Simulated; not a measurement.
Step 2 of the relaxation of N interstitial in CoSi (P2_13), charge 0: positions (Å) and forces (eV/Å). Method: PBE, PAW (plane waves to 420 eV). 4×4×4 shifted k-points, no spin polarisation. The relaxation began from host sites. No random moves were made, so the site's symmetry is held. Other starts of this defect can end lower.

```
65
Lattice="8.8608 0.0000 0.0000 0.0000 8.8608 0.0000 0.0000 0.0000 8.8608" Properties=species:S:1:pos:R:3:forces:R:3 pbc="T T T"
Co     0.6182     0.6182     0.6182   -0.2978   -0.2978   -0.2978
Co     1.5676     3.8129     2.8876   -0.3513    1.1466    0.8846
Co     2.8876     1.5676     3.8129    0.8846   -0.3513    1.1466
Co     3.8129     2.8876     1.5676    1.1466    0.8846   -0.3513
Si     0.6730     1.4914     2.9054   -1.4769   -0.9212    0.3082
Si     1.4914     2.9054     0.6730   -0.9212    0.3082   -1.4769
Si     2.9054     0.6730     1.4914    0.3082   -1.4769   -0.9212
Si     3.7580     3.7580     3.7580    0.3623    0.3623    0.3623
Co     0.6453     0.6458     5.0656    0.0482    0.1628   -0.1643
Co     1.5738     3.7903     7.2895    0.0551   -0.0505    0.0094
Co     2.8583     1.5798     8.2022    0.0639   -0.0305   -0.1132
Co     3.7859     2.8545     6.0035   -0.0340    0.0551   -0.0487
Si     0.6920     1.5165     7.3326   -0.0185   -0.0368    0.0009
Si     1.5183     2.9093     5.1470   -0.0897    0.0736    0.2332
Si     2.9111     0.6838     5.9636   -0.0231   -0.0759    0.0793
Si     3.7386     3.7439     8.1564    0.0287    0.0428   -0.0342
Co     0.6458     5.0656     0.6453    0.1628   -0.1643    0.0482
Co     1.5798     8.2022     2.8583   -0.0305   -0.1132    0.0639
Co     2.8545     6.0035     3.7859    0.0551   -0.0487   -0.0340
Co     3.7903     7.2895     1.5738   -0.0505    0.0094    0.0551
Si     0.6838     5.9636     2.9111   -0.0759    0.0793   -0.0231
Si     1.5165     7.3326     0.6920   -0.0368    0.0009   -0.0185
Si     2.9093     5.1470     1.5183    0.0736    0.2332   -0.0897
Si     3.7439     8.1564     3.7386    0.0428   -0.0342    0.0287
Co     0.6442     5.0731     5.0700   -0.0005   -0.0153   -0.0516
Co     1.5698     8.2134     7.2895    0.0233   -0.0249   -0.0254
Co     2.8582     6.0058     8.2137    0.0301   -0.0062   -0.0116
Co     3.7910     7.2866     6.0032   -0.0109    0.0245   -0.0069
Si     0.6934     5.9498     7.3404   -0.0087    0.0199   -0.0238
Si     1.5222     7.3400     5.1275    0.0078   -0.0031    0.0161
Si     2.9124     5.1275     5.9517   -0.0163    0.0364    0.0236
Si     3.7355     8.1661     8.1619    0.0464   -0.0461   -0.0841
Co     5.0656     0.6453     0.6458   -0.1643    0.0482    0.1628
Co     6.0035     3.7859     2.8545   -0.0487   -0.0340    0.0551
Co     7.2895     1.5738     3.7903    0.0094    0.0551   -0.0505
Co     8.2022     2.8583     1.5798   -0.1132    0.0639   -0.0305
Si     5.1470     1.5183     2.9093    0.2332   -0.0897    0.0736
Si     5.9636     2.9111     0.6838    0.0793   -0.0231   -0.0759
Si     7.3326     0.6920     1.5165    0.0009   -0.0185   -0.0368
Si     8.1564     3.7386     3.7439   -0.0342    0.0287    0.0428
Co     5.0700     0.6442     5.0731   -0.0516   -0.0005   -0.0153
Co     6.0032     3.7910     7.2866   -0.0069   -0.0109    0.0245
Co     7.2895     1.5698     8.2134   -0.0254    0.0233   -0.0249
Co     8.2137     2.8582     6.0058   -0.0116    0.0301   -0.0062
Si     5.1275     1.5222     7.3400    0.0161    0.0078   -0.0031
Si     5.9517     2.9124     5.1275    0.0236   -0.0163    0.0364
Si     7.3404     0.6934     5.9498   -0.0238   -0.0087    0.0199
Si     8.1619     3.7355     8.1661   -0.0841    0.0464   -0.0461
Co     5.0731     5.0700     0.6442   -0.0153   -0.0516   -0.0005
Co     6.0058     8.2137     2.8582   -0.0062   -0.0116    0.0301
Co     7.2866     6.0032     3.7910    0.0245   -0.0069   -0.0109
Co     8.2134     7.2895     1.5698   -0.0249   -0.0254    0.0233
Si     5.1275     5.9517     2.9124    0.0364    0.0236   -0.0163
Si     5.9498     7.3404     0.6934    0.0199   -0.0238   -0.0087
Si     7.3400     5.1275     1.5222   -0.0031    0.0161    0.0078
Si     8.1661     8.1619     3.7355   -0.0461   -0.0841    0.0464
Co     5.0820     5.0820     5.0820    0.0108    0.0108    0.0108
Co     6.0000     8.2202     7.2884   -0.0212   -0.0053    0.0345
Co     7.2884     6.0000     8.2202    0.0345   -0.0212   -0.0053
Co     8.2202     7.2884     6.0000   -0.0053    0.0345   -0.0212
Si     5.1270     5.9536     7.3436   -0.0003    0.0051   -0.0108
Si     5.9536     7.3436     5.1270    0.0051   -0.0108   -0.0003
Si     7.3436     5.1270     5.9536   -0.0108   -0.0003    0.0051
Si     8.1585     8.1585     8.1585    0.0313    0.0313    0.0313
N      2.1792     2.1792     2.1792    0.2751    0.2751    0.2751
```

The cell's energy here lies 0.44 eV above the relaxed end, reached after 6 steps.
